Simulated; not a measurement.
By hand: energy of configuration A over configuration B

This concerns the energy of configuration A over configuration B. The value is E(A) − E(B).

A: a slab of Zr (hcp, P6₃/mmc) cut along (0001), 50 atoms, hexagonal cell of 9.55 Å (78.9 Å²), symmetry P3m1 within 0.02 Å, 12.3 Å thick under 16 Å of vacuum, in-plane vectors held at the crystal's; planes from bottom to top: Zr9 × 5 | H | CH3, its two faces unlike (dipole correction applied); added, foreign or displaced atoms, above the top plane: CH3 bound through C to 3 Zr at 2.52 Å; H bound to 3 Zr at 2.12 Å; spin state with PBE: run without spin.

B: a slab of Zr (hcp, P6₃/mmc) cut along (0001), 50 atoms, hexagonal cell of 9.55 Å (78.9 Å²), symmetry P1 within 0.02 Å, 15.0 Å thick under 16 Å of vacuum, in-plane vectors held at the crystal's; planes from bottom to top: Zr9 × 5 | CH3 | H, its two faces unlike (dipole correction applied); added, foreign or displaced atoms, above the top plane: CH4 with no bond to the solid, its shortest C···Zr distance 4.16 Å; spin state with PBE: run without spin.

The program with PAW potentials; structures come from PBE+D3(BJ) relaxations, nuclei static, no net charge. The program runs with its default PAW set. Cell A is relaxed from a start prepared with the learned potential CHGNet, cell B from one without such preparation, both on a coarser mesh till forces fall under 0.03 eV/Å, which some starts already meet. Space groups of crystals are read within 0.01 Å. Cell A has symmetry P3m1 within 0.02 Å and got no random move, so less symmetric positions, which may lie lower, weren't tried.

Total energies of the cells in eV, at zero smearing width. They compare only within one column; the weights balance every element.

```json
[
 {"cell": "A: Zr(0001) slab with CH3 + H", "atoms": "50", "weight": "+1", "PBE+D3(BJ)": "-188593.12382"},
 {"cell": "B: Zr(0001) slab with CH4", "atoms": "50", "weight": "−1", "PBE+D3(BJ)": "-188591.98107"}
]
```

PBE+D3(BJ): (-188593.12382) − (-188591.98107) = -1.143 eV.
